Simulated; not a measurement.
**Point-defect migration in silicon**

Some mobile defects of silicon. These are PBE, PAW (plane waves to 420 eV) values and carry that method's errors.

Barriers are those of the lowest checked hop between equivalent sites, from the lowest site run (climbing-image NEB, static, fixed cells, no finite-size terms; on the finer meshes named, energies are single points at the band's geometries). One hop need not carry long-range diffusion, and untried routes could be lower. Saddle orders were checked for a part of the study's bands only and are not shown. Charge states are imposed.

```json
[
 {"Defect": "interstitial In, charge +1", "Route": "Si moves farthest", "Hop (Å)": "1.41", "Direction in the unit cell": "(0.15, 0.15, 0.15)", "Neighbours at the saddle": "In at 2.53; 3 Si at 2.39, 3 Si at 2.99 Å", "Cell": "216 sites, 2×2×2 shifted", "Barrier (eV)": "?"},
 {"Defect": "interstitial Na, charge +1", "Route": "Na moves farthest", "Hop (Å)": "2.37", "Direction in the unit cell": "(-0.25, 0.25, -0.25)", "Neighbours at the saddle": "6 Si at 2.48 Å", "Cell": "216 sites, 2×2×2 shifted", "Barrier (eV)": "1.09"},
 {"Defect": "interstitial Zn, charge +2", "Route": "Zn moves farthest", "Hop (Å)": "2.36", "Direction in the unit cell": "(0.25, -0.25, -0.25)", "Neighbours at the saddle": "4 Si at 2.42, 2 Si at 2.43 Å", "Cell": "64 sites, 3×3×3 shifted", "Barrier (eV)": "0.36"}
]
```

### Question
What belongs in the gaps?

### Answer

- interstitial In, charge +1, Barrier (eV): 0.40
